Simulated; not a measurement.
The parent structure is Ga2S3 (space group P-3m1, No. 164; a = 3.568 Å, c = 10.067 Å). Axes: x lies along a and z along c of the hexagonal cell.

(Cell as relaxed with PBE.)

Levels (PAW): PBE (420 eV, no spin-orbit coupling); r2SCAN (500 eV, no SOC).

Each level relaxes its own structure. The relaxed crystal is layered, and neither level has a dispersion correction, so the spacing between the layers, and with it c and the volume, is poorly determined, above all in PBE.

```json
[
 {"base": "volume per atom", "PBE": "22.20 Å³", "r2SCAN": "19.99 Å³"},
 {"base": "lattice parameter a", "PBE": "6.742 bohr", "r2SCAN": "6.684 bohr"},
 {"base": "band gap", "PBE": "0.53 eV", "r2SCAN": "0.71 eV"}
]
```

Modification: a pure shear with ε_yz = ε_zy = 0.0063, atoms relaxed at fixed cell.

| quantity | PBE | r2SCAN |
|---|---|---|
| smallest direct gap | 0.85 eV | ___ |
| shift of the gap caused by the change | 0.00 eV | ___ |
| energy relative to the base (free energy F) | 0.0 meV/atom | ___ |
| gap character | indirect, Γ–M₂ (29 % along) → Y₂ | ___ |
| band gap | 0.53 eV | ___ |

### Question
Predict the r2SCAN column.

### Answer

- smallest direct gap, r2SCAN: 1.09 eV
- shift of the gap caused by the change, r2SCAN: -0.01 eV
- energy relative to the base (free energy F), r2SCAN: 0.0 meV/atom
- gap character, r2SCAN: indirect, Γ–C (47 % along) → Y₂
- band gap, r2SCAN: 0.70 eV

PBE's smallest direct gap lies 0.24 eV below r2SCAN's; they disagree on the gap character; PBE's band gap lies 0.17 eV below r2SCAN's; the shifts of the gap are both close to zero and differ by about 0.01 eV; the two agree on the energy relative to the base. Neither level is exact; r2SCAN is the comparison here, not a measurement.

Each relaxation kept the symmetry of its starting cell; stability was not tested. The base is a generated model structure; Ga2S3 need not exist in this form. k-point labels follow each cell's own Brillouin zone.
